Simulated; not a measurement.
Step 5 of the relaxation of F on the O site in alpha quartz, charge −1: positions (Å) and forces (eV/Å). Method: PBE, PAW (plane waves to 420 eV). Γ-point k-points, no spin polarisation. The relaxation began from the geometry relaxed at the charge before, with small random moves.

```
243
Lattice="15.0634 0.0000 0.0000 -7.5317 13.0453 0.0000 0.0000 0.0000 16.5285" Properties=species:S:1:pos:R:3:forces:R:3 pbc="T T T"
Si    -0.9195     2.0969     1.9231   -0.0144   -0.3303   -0.3818
Si     2.3799     0.0027     3.6839   -0.0168    0.0682    0.0722
Si     1.3103     2.2103    -0.0762   -0.0373   -0.1909   -0.1076
F     -1.8336     3.9917     3.5769   -0.5242    0.2003    0.2680
O      0.2179     1.4277     0.8201    0.3171    0.3653   -0.0605
O      1.4202     1.1084     4.3738   -0.0693   -0.0493   -0.0324
O      0.6592     3.6181     4.7459    0.0048   -0.1377    0.2306
O      3.3507     0.6817     2.5687   -0.0454    0.0493   -0.0581
O      2.7247     2.5143     0.6935   -0.0040   -0.0696    0.1311
Si    -1.2353     2.0547     7.3517    0.0634    0.0504    0.0220
Si     2.3783    -0.0007     9.1593   -0.0093   -0.0017    0.0117
Si     1.2228     2.2867     5.4735    0.0824    0.1541   -0.1032
O     -1.0760     3.2032     8.4992   -0.0041    0.0036    0.0130
O      0.1994     1.7806     6.6373   -0.1135   -0.0154   -0.0227
O      1.4238     1.0927     9.8900    0.0152   -0.0272    0.0235
O      0.8651     3.6491    10.2905    0.0003   -0.0089    0.0229
O      3.2870     0.7227     8.0199   -0.0358   -0.0012    0.0088
O      2.6653     2.6003     6.1899    0.0351   -0.0121    0.0878
Si    -1.1894     2.0723    12.8578    0.0003    0.0460   -0.0292
Si     2.4800     0.0086    14.6085    0.0451    0.0956   -0.0913
Si     1.3249     2.2650    11.0168    0.0044    0.0159   -0.0548
O     -1.0684     3.2588    13.9620   -0.0095   -0.0705    0.0189
O      0.2480     1.8089    12.1443    0.0098   -0.0123    0.0082
O      1.6342     1.2788    15.1396   -0.0293   -0.2037    0.1202
O      0.8100     3.6522    15.8580   -0.1250    0.0229   -0.0438
O      3.4854     0.5723    13.4464   -0.0485    0.0724    0.0365
O      2.7731     2.5093    11.7180   -0.0116   -0.0053    0.0146
Si    -3.6945     6.4395     1.8875    0.0070    0.0350    0.0205
Si    -0.2822     4.4220     3.6690    0.2811   -0.4491   -0.3663
Si    -1.2097     6.6320    -0.0173    0.0006    0.0074    0.0150
O     -3.4923     7.5542     3.0606   -0.0108    0.0373    0.0058
O     -2.2865     6.1858     1.1187    0.0054   -0.0781    0.0261
O     -0.6101     5.8556     4.4421    0.0161    0.0911    0.1918
O     -1.6828     8.2149     4.9391    0.0050   -0.0382   -0.0416
O      0.6596     4.9887     2.4366    0.1092    0.2584   -0.1915
O      0.2377     6.9275     0.6580   -0.0495    0.0374    0.0079
Si    -3.6932     6.4225     7.3105   -0.0447    0.0055    0.0256
Si    -0.1176     4.3253     9.1778   -0.0216    0.0242   -0.0723
Si    -1.1055     6.8347     5.6024   -0.0445    0.0234   -0.0334
O     -3.5790     7.5747     8.4631    0.0707    0.0143   -0.0292
O     -2.2706     6.1905     6.5627   -0.0611   -0.0504   -0.0180
O     -1.0671     5.4313     9.9001   -0.0033   -0.0043    0.0429
O     -1.6585     7.9847    10.2862   -0.0326    0.0058    0.0235
O      0.7743     5.0329     8.0101    0.0140   -0.0011    0.0468
O      0.1661     7.2158     6.5519    0.0040   -0.0516   -0.0191
Si    -3.7013     6.4136    12.8535    0.0099    0.0533   -0.0153
Si    -0.1159     4.3404    14.7151    0.0567    0.0729   -0.0028
Si    -1.1828     6.6106    11.0166    0.0080   -0.0071   -0.0463
O     -3.6056     7.6075    13.9582   -0.0078   -0.0143   -0.0058
O     -2.2555     6.1641    12.1547    0.0037   -0.0189    0.0183
O     -1.0797     5.4685    15.3826   -0.0458   -0.0471    0.0133
O     -1.7010     8.0060    15.7921   -0.0205    0.0488   -0.0124
O      0.8445     5.0431    13.5910    0.0360    0.0001   -0.0127
O      0.2587     6.8724    11.7185   -0.0286    0.0013    0.0182
Si    -6.2084    10.7681     1.8370    0.0264   -0.0256    0.0435
Si    -2.6064     8.7534     3.7104    0.0289   -0.0252    0.0183
Si    -3.7035    10.9885    -0.0105    0.0107   -0.0026   -0.0108
O     -6.0764    11.9074     2.9904   -0.0462    0.0210   -0.0710
O     -4.7671    10.5233     1.1262    0.0192   -0.0043   -0.0053
O     -3.6151     9.8815     4.3175    0.0157    0.0011    0.0306
O     -4.2328    12.3914     4.8600    0.0605   -0.0498   -0.0151
O     -1.6668     9.3983     2.5425   -0.0226    0.0449    0.0041
O     -2.2594    11.2417     0.6918    0.0110    0.0137   -0.0089
Si    -6.2271    10.7459     7.3437   -0.0050    0.0199    0.0251
Si    -2.6207     8.6814     9.1705    0.0158    0.0126   -0.0187
Si    -3.7319    10.9901     5.5081   -0.0076    0.0112   -0.0164
O     -6.0977    11.9172     8.4688    0.0012    0.0092   -0.0090
O     -4.7870    10.4701     6.6378   -0.0372   -0.0031   -0.0178
O     -3.5681     9.7958     9.8798   -0.0061   -0.0229    0.0222
O     -4.1854    12.3489    10.2724    0.0201   -0.0074   -0.0059
O     -1.6836     9.3887     8.0452   -0.0035    0.0117    0.0196
O     -2.2918    11.2463     6.2178    0.0155    0.0055    0.0153
Si    -6.2059    10.7643    12.8482   -0.0024    0.0012   -0.0300
Si    -2.6466     8.7080    14.6738    0.0260   -0.0233    0.0240
Si    -3.7039    10.9740    10.9954   -0.0050   -0.0340   -0.0009
O     -6.0473    11.9415    13.9593   -0.0251   -0.0322   -0.0064
O     -4.7796    10.4826    12.1165   -0.0048    0.0432    0.0037
O     -3.5927     9.8183    15.3899   -0.0071    0.0166   -0.0346
O     -4.1728    12.3722    15.8008   -0.0460    0.0094    0.0591
O     -1.7013     9.4044    13.5450    0.0058    0.0111   -0.0040
O     -2.2672    11.2542    11.7042   -0.0098    0.0017   -0.0001
Si     3.7929     2.0633     1.8272    0.0591   -0.0300    0.0397
Si     7.4298     0.0021     3.6694   -0.0345    0.0070    0.0068
Si     6.3239     2.2571     0.0207    0.0049    0.0241    0.0451
O      3.9330     3.2467     2.9395   -0.0054    0.0141    0.0144
O      5.2503     1.7853     1.1485    0.0045   -0.0103   -0.0591
O      6.4609     1.0870     4.3983    0.0075    0.0101    0.0073
O      5.8339     3.6426     4.7863    0.0494   -0.0248   -0.0088
O      8.3777     0.7056     2.5524    0.0234   -0.0363   -0.0160
O      7.7705     2.5235     0.7067    0.0250   -0.0343   -0.0547
Si     3.7466     2.1149     7.3101    0.0330   -0.0004    0.0065
Si     7.4345    -0.0149     9.1684    0.0068    0.0028    0.0117
Si     6.3035     2.2666     5.5092   -0.0102    0.0136    0.0121
O      3.9005     3.2617     8.4668    0.0018    0.0183   -0.0064
O      5.1929     1.8319     6.6182   -0.0179   -0.0084   -0.0511
O      6.5238     1.1342     9.8682   -0.0018   -0.0186    0.0087
O      5.8594     3.6680    10.2737   -0.0061   -0.0273   -0.0106
O      8.3818     0.6539     8.0303   -0.0092   -0.0161    0.0042
O      7.7293     2.5331     6.2416    0.0120   -0.0090    0.0190
Si     3.8728     2.0274    12.8223    0.0283   -0.0247   -0.0010
Si     7.4110     0.0157    14.6821   -0.0104   -0.0081   -0.0082
Si     6.3846     2.3052    10.9896   -0.0251    0.0209    0.0030
O      3.9869     3.1730    13.9773   -0.0211   -0.0060    0.0013
O      5.3154     1.8242    12.1097    0.0310   -0.0065   -0.0202
O      6.4451     1.1050    15.4034   -0.0052   -0.0152    0.0002
O      5.8308     3.6446    15.8591   -0.0017   -0.0116   -0.0050
O      8.3335     0.7319    13.5470    0.0195    0.0186    0.0235
O      7.8111     2.6041    11.7140   -0.0138    0.0074    0.0260
Si     1.2560     6.3727     1.8071   -0.1235   -0.1914    0.1803
Si     4.8872     4.3421     3.6637   -0.0567    0.0241    0.0147
Si     3.7832     6.5722    -0.0037   -0.0651   -0.0286    0.0798
O      1.4383     7.5364     2.9388    0.1086    0.1191    0.0354
O      2.7028     6.0740     1.1111    0.0799    0.0200   -0.0734
O      3.9310     5.4390     4.3892    0.0141    0.0117   -0.0159
O      3.3416     8.0061     4.7522    0.0195   -0.0035    0.0089
O      5.8488     5.0514     2.5601    0.0187    0.0002   -0.0155
O      5.2186     6.8524     0.7074    0.0187    0.0112    0.0055
Si     1.3007     6.4659     7.4403   -0.0245   -0.0287   -0.0663
Si     4.8804     4.3568     9.1692   -0.0066    0.0074   -0.0236
Si     3.7737     6.6261     5.4905   -0.0544   -0.0131   -0.0381
O      1.6153     7.4397     8.7013   -0.0175    0.0786   -0.0362
O      2.6416     6.1776     6.5685    0.0330    0.0128    0.0494
O      3.9637     5.4916     9.8941   -0.0078   -0.0117    0.0267
O      3.4759     8.0794    10.4188   -0.0201   -0.0202   -0.0165
O      5.8133     5.0350     8.0221    0.0112    0.0022    0.0199
O      5.1897     6.9044     6.2391    0.0314    0.0229    0.0123
Si     1.3206     6.4158    12.8666   -0.0077    0.0069    0.0069
Si     4.9022     4.3073    14.7000   -0.0070    0.0133    0.0040
Si     3.8679     6.6321    11.0585    0.0089    0.0146   -0.0165
O      1.4256     7.6062    13.9729    0.0103    0.0069   -0.0206
O      2.7675     6.1617    12.1631    0.0226   -0.0123   -0.0002
O      3.9295     5.4249    15.3733    0.0270   -0.0199   -0.0203
O      3.3063     7.9634    15.8299   -0.0034    0.0130   -0.0312
O      5.8810     4.9935    13.5917    0.0236    0.0088   -0.0028
O      5.3137     6.8372    11.7624   -0.0089    0.0061    0.0109
Si    -1.1875    10.7795     1.8275   -0.0048   -0.0446    0.0019
Si     2.3742     8.6772     3.6267   -0.0618   -0.1203   -0.1128
Si     1.3297    10.9946    -0.0037   -0.0007   -0.0522   -0.0140
O     -1.0637    11.9498     2.9508    0.0086    0.0003    0.0037
O      0.2511    10.5157     1.1192    0.0103    0.0329    0.0168
O      1.4184     9.7757     4.3579   -0.0162    0.0597    0.0171
O      0.8430    12.3347     4.7880    0.0200   -0.0043   -0.0146
O      3.2990     9.3797     2.4854   -0.0072    0.0835    0.0474
O      2.7647    11.2774     0.7026   -0.0316    0.0522   -0.0002
Si    -1.2083    10.7699     7.3353   -0.0124   -0.0227   -0.0187
Si     2.4871     8.6806     9.2703    0.0143   -0.0175    0.0169
Si     1.3079    10.9441     5.4900    0.0001   -0.0482   -0.0088
O     -1.0745    11.9312     8.4742   -0.0001    0.0140   -0.0056
O      0.2232    10.5034     6.6201   -0.0041    0.0058    0.0141
O      1.4850     9.7832     9.9214    0.0255    0.0105    0.0234
O      0.8419    12.3298    10.2986    0.0095    0.0072   -0.0035
O      3.3609     9.3539     8.0730   -0.0094   -0.0090    0.0045
O      2.7389    11.1790     6.2213    0.0273    0.0233   -0.0206
Si    -1.2029    10.7817    12.8430    0.0017    0.0180   -0.0092
Si     2.3890     8.6939    14.7020   -0.0040   -0.0211    0.0141
Si     1.3310    10.9650    11.0317   -0.0210   -0.0050   -0.0060
O     -1.0687    11.9483    13.9691    0.0018   -0.0135   -0.0011
O      0.2375    10.5021    12.1444    0.0125   -0.0240    0.0082
O      1.4516     9.8196    15.4033    0.0089   -0.0034    0.0158
O      0.8365    12.3625    15.7972    0.0022    0.0279    0.0143
O      3.3510     9.3907    13.5871    0.0257    0.0231    0.0256
O      2.7562    11.2501    11.7564   -0.0091    0.0074    0.0015
Si     8.8711     2.0775     1.8244   -0.0484    0.0556    0.0700
Si    12.4994     0.0128     3.6044   -0.0731   -0.1330   -0.0212
Si    11.4828     2.2921     0.0780   -0.1820   -0.1831   -0.1633
O      8.9367     3.2567     2.9486    0.0244   -0.0308   -0.0083
O     10.3158     1.8368     1.1427    0.0510   -0.0099    0.0547
O     11.5509     1.1481     4.3014   -0.0529    0.1392    0.0230
O     10.7772     3.6481     4.8456   -0.0271    0.0064   -0.0652
O     13.4394     0.5866     2.4298   -0.0464    0.1505    0.3755
O     12.9060     2.5270     0.7677   -0.0189    0.1445    0.1264
Si     8.8520     2.0329     7.3100   -0.0120    0.0457   -0.0097
Si    12.4177    -0.0270     9.1897    0.0039    0.0275   -0.0371
Si    11.3379     2.2554     5.4671    0.0939   -0.0082    0.0254
O      9.0345     3.2020     8.4307   -0.0088    0.0103    0.0107
O     10.2503     1.7117     6.5564   -0.0447   -0.0521   -0.0096
O     11.4629     1.0797     9.9024   -0.0091   -0.0085    0.0216
O     10.8990     3.6405    10.2878    0.0030    0.0131    0.0126
O     13.3613     0.6702     8.0648   -0.0135   -0.0493    0.0106
O     12.7249     2.5451     6.2674    0.0566    0.0153   -0.0339
Si     8.8582     2.1149    12.8704   -0.0126   -0.0124   -0.0792
Si    12.4438     0.0241    14.7201   -0.0367   -0.1388   -0.0806
Si    11.3638     2.2643    11.0178    0.0294   -0.0109   -0.0261
O      9.0000     3.2654    14.0128    0.0292   -0.0539    0.0331
O     10.2920     1.8219    12.1601    0.0056    0.0149    0.0325
O     11.4914     1.1241    15.4327    0.2278    0.0404    0.1377
O     10.9447     3.6507    15.8538    0.0628    0.0567   -0.0119
O     13.3852     0.6956    13.5656   -0.0002    0.0490    0.0498
O     12.8104     2.5271    11.7081   -0.0319    0.0023    0.0147
Si     6.3176     6.4242     1.8293   -0.0294    0.0002   -0.0046
Si     9.8895     4.3491     3.6776    0.0537    0.0741    0.0266
Si     8.8770     6.6441     0.0367   -0.0406    0.0096    0.0307
O      6.4458     7.6095     2.9397    0.0058    0.0103   -0.0003
O      7.7518     6.1637     1.1130    0.0269   -0.0116   -0.0051
O      8.9332     5.4643     4.3757   -0.0308    0.0177   -0.0239
O      8.3395     8.0096     4.7940   -0.0088    0.0230    0.0319
O     10.8325     5.0654     2.5620    0.0131   -0.0215   -0.0430
O     10.2714     6.9738     0.8055   -0.0235   -0.0231   -0.0348
Si     6.2929     6.4256     7.3337   -0.0392   -0.0211   -0.0309
Si     9.9624     4.3278     9.1468    0.0046   -0.0326   -0.0115
Si     8.8136     6.6271     5.5022    0.0284   -0.0372    0.0100
O      6.4437     7.5772     8.4741   -0.0177    0.0156    0.0110
O      7.7178     6.1530     6.6088    0.0174    0.0315    0.0311
O      8.9866     5.4207     9.8598    0.0091    0.0180    0.0005
O      8.3420     7.9541    10.3137    0.0077    0.0006    0.0011
O     10.9103     5.0342     8.0280    0.0137   -0.0090    0.0188
O     10.2422     6.8870     6.2313    0.0123    0.0194   -0.0246
Si     6.3859     6.3680    12.8877   -0.0087   -0.0068   -0.0055
Si     9.9914     4.3381    14.7426   -0.0528    0.0911   -0.0481
Si     8.8583     6.5744    11.0040   -0.0256    0.0175    0.0241
O      6.5219     7.5380    14.0096   -0.0067    0.0058   -0.0136
O      7.8123     6.0908    12.1570    0.0112   -0.0257   -0.0037
O      9.0606     5.4700    15.4546    0.0088   -0.0247    0.0250
O      8.4048     8.0145    15.8291    0.0166    0.0207   -0.0069
O     10.8969     5.0401    13.5789    0.0462   -0.0314    0.0100
O     10.3000     6.8570    11.6992   -0.0112   -0.0183   -0.0128
Si     3.8257    10.7857     1.8428   -0.0863   -0.1099    0.0922
Si     7.4059     8.7101     3.6576   -0.0054   -0.0545    0.0232
Si     6.3367    10.9608     0.0047    0.0289   -0.0927   -0.0324
O      3.9453    11.8997     3.0241    0.1767    0.0409   -0.1876
O      5.2578    10.4896     1.1294    0.0000    0.0650    0.0280
O      6.4527     9.8191     4.3660    0.0021    0.0709   -0.0534
O      5.8303    12.3772     4.8308    0.0960   -0.0672   -0.0576
O      8.3832     9.3812     2.5440   -0.0314   -0.0211    0.0063
O      7.7854    11.1955     0.6968   -0.0223    0.0927    0.0020
Si     3.8257    10.7371     7.3463   -0.0202   -0.0211   -0.0121
Si     7.4062     8.6731     9.1909    0.0395    0.0010   -0.0178
Si     6.3196    10.9857     5.4992    0.0006   -0.0713    0.0367
O      3.9356    11.9080     8.4754    0.0105   -0.0136    0.0089
O      5.2637    10.4752     6.6368   -0.0479    0.0520   -0.0023
O      6.4616     9.7863     9.9048    0.0035   -0.0215    0.0192
O      5.8343    12.3266    10.3178    0.0034   -0.0116    0.0073
O      8.3617     9.3695     8.0705   -0.0183   -0.0080   -0.0035
O      7.7587    11.2182     6.2233    0.0402    0.0169   -0.0295
Si     3.8330    10.7788    12.8876   -0.0173   -0.0326   -0.0162
Si     7.4386     8.6872    14.7071    0.0098   -0.0141   -0.0047
Si     6.3304    10.9544    11.0328   -0.0019   -0.0035   -0.0298
O      3.9581    11.9520    14.0030   -0.0343    0.0252   -0.0325
O      5.2631    10.4862    12.1676    0.0132    0.0332    0.0225
O      6.4626     9.7737    15.4144   -0.0159   -0.0093   -0.0149
O      5.8708    12.3187    15.7927   -0.0031    0.0844    0.0282
O      8.3643     9.3911    13.5641    0.0128    0.0217    0.0256
O      7.7734    11.2310    11.7258   -0.0015    0.0282    0.0099
```

The cell's energy here lies 0.70 eV above the relaxed end, reached after 22 steps.
